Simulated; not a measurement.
Worked example: self-consistent single point of Zr (P-3m1, 2 atoms in the cell) in the unnamed code.

Level of theory: PBE, PAW files (plane waves; the unnamed code).

```xyz
2
Lattice="1.6231 -2.8112 0.0000 1.6231 2.8112 0.0000 0.0000 0.0000 5.1757" Properties=species:S:1:pos:R:3 pbc="T T T"
Zr     1.6231     0.9371     1.3439
Zr     1.6231    -0.9371     3.8818
```

Reference input (self-consistent single point, DFT, PBE, plane waves, PAW files): basis.ecutwfc = 420 eV; kpoints.mp_grid.grid = 12 12 7; hamiltonian.xc = pbe; hamiltonian.pseudopotentials = {kind: paw} (the program's default PAW files); scf.occupations.method = gaussian; scf.occupations.width = 0.1 eV. This run's input differs from it in these lines:

Unnamed-code input:
```diff
@@ -12,3 +12,3 @@
   mp_grid:
-    grid: [12, 12, 7]
+    grid: [20, 20, 12]
 hamiltonian:
@@ -20,4 +20,4 @@
   occupations:
-    method: gaussian
-    width: 0.1
+    method: methfessel_paxton
+    width: 0.5
 output:
```

Log, with long lists cut:

```
SCF iter   1: F=—  HF=-8367.877592 eV  |F-HF|=—  |Δ(HF+E_count)|=         —  Δρ=2.92e-2  dr2=5.42e-1  ethr=3.10e-3  ⟨swp⟩=4.7  Hψ=31783  notcnv=0
all-band conjugate gradients solve this SCF's bands
preconditioner: auto → Kerker (q_TF=auto, 2.437 Å⁻¹)
SCF iter   2: F=—  HF=-8367.757758 eV  |F-HF|=—  |Δ(HF+E_count)|=   1.20e-1  S|Δr|=    0.00e0  Δρ=1.81e-2  dr2=2.03e-1  ethr=2.26e-3  ⟨swp⟩=1.0  Hψ=11826  notcnv=0
SCF iter   3: F=—  HF=-8367.700089 eV  |F-HF|=—  |Δ(HF+E_count)|=   5.77e-2  S|Δr|=    0.00e0  Δρ=2.16e-3  dr2=1.53e-3  ethr=8.45e-4  ⟨swp⟩=3.0  Hψ=14184  notcnv=0
SCF iter   4: F=—  HF=-8367.700165 eV  |F-HF|=—  |Δ(HF+E_count)|=   7.61e-5  S|Δr|=    0.00e0  Δρ=3.68e-4  dr2=4.92e-5  ethr=6.40e-6  ⟨swp⟩=1.9  Hψ=13499  notcnv=0
SCF iter   5: F=—  HF=-8367.700169 eV  |F-HF|=—  |Δ(HF+E_count)|=   4.04e-6  S|Δr|=    0.00e0  Δρ=4.89e-5  dr2=7.58e-7  ethr=2.05e-7  ⟨swp⟩=1.9  Hψ=10423  notcnv=0
SCF iter   6: F=-8367.700169 eV  HF=-8367.700169 eV  |F-HF|=3.17e-9  |Δ(HF+E_count)|=   1.26e-7  S|Δr|=    0.00e0  Δρ=1.03e-5  dr2=4.21e-8  ethr=4.17e-10  ⟨swp⟩=6.2  Hψ=36497  notcnv=0
SCF 1 converged in 6 iterations: F = -8367.700169 eV  dr2 = 4.21e-8
Stability not checked (fill_not_monotonic)
Free energy (F): -8367.700169 eV
Internal energy: -8367.743839 eV  (E = F + TS)
E sigma→0 (E₀):  -8367.711087 eV
Entropy (-TS):   0.043669 eV (21.835 meV/atom)
Fermi energy:    13.704963 eV
--- Forces (eV/Å), atoms counted from 1 ---
  atom   1  Zr    -0.00000000    -0.00000000    -0.19840968
  atom   2  Zr     0.00000000     0.00000000     0.19840968
--- Stress (GPa, compression-positive) ---
       -1.080107       0.000000      -0.000000
        0.000000      -1.080107       0.000000
       -0.000000       0.000000      -0.621821
  P = ⅓ Tr σ = -0.9273 GPa (-9.273 kbar)
  The stress holds the Pulay correction. Without it, at fixed plane waves, as pw.x and ABINIT print it: P = -0.9332 GPa
```

The run converged in 6 iterations. Against the reference run the free energy rises by 9.0 meV/atom, the pressure goes from -0.73 to -0.93 GPa and the largest force goes from 0.174 to 0.198 eV/Å.

The starting cell has typed, rounded lattice constants, without a prior relaxation at this level. Its lattice was rescaled by up to half a per cent. One atom was moved a little off its site on purpose. The unnamed code's pressure includes its estimate of the finite-basis (Pulay) stress.
